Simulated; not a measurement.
# Contacts to GaP-zb (001, P face)

Plane-wave PAW runs of the program at PBE, 420 eV, without spin–orbit coupling and spin-polarised for magnetic metals alone: periodic stacks cut from bulk faces, the metal strained to the host (listed as the mean of two in-plane strains, which are -0.6 and +3.3% for Mg and -4.0 and +1.9% for Nb), one local minimum each, barriers from the potential line-up. PBE gaps are too small, so electron and hole barriers sum to less than measured. The electron barriers are to the conduction-band minimum at Γ, where PBE puts it at this lattice constant; real GaP has an indirect gap.

```tsv
metal face	host face	atoms; faces of host | metal; metal's strain (%)
(1) Ir (001)	GaP-zb (001)	23; P/P | Ir/Ir; +0.6
(2) Mg (001)	GaP-zb (001)	53; P/P | Mg/Mg; +1.3
(3) Nb (110)	GaP-zb (001)	57; P/P | Nb/Nb; -1.1
(4) Pt (001)	GaP-zb (001)	23; P/P | Pt/Pt; -1.9
```

### Question
Estimate the barriers, and say how widely the hole barrier spreads over these metals and faces.

### Answer
```csv
metal face,host face,atoms; faces of host | metal; metal's strain (%),hole barrier (eV),electron barrier (eV)
(1) Ir (001),GaP-zb (001),23; P/P | Ir/Ir; +0.6,1.11,0.46
(2) Mg (001),GaP-zb (001),53; P/P | Mg/Mg; +1.3,0.78,0.79
(3) Nb (110),GaP-zb (001),57; P/P | Nb/Nb; -1.1,0.85,0.72
(4) Pt (001),GaP-zb (001),23; P/P | Pt/Pt; -1.9,0.89,0.68
```

The hole barrier spans 0.33 eV, from 0.78 to 1.11 eV.
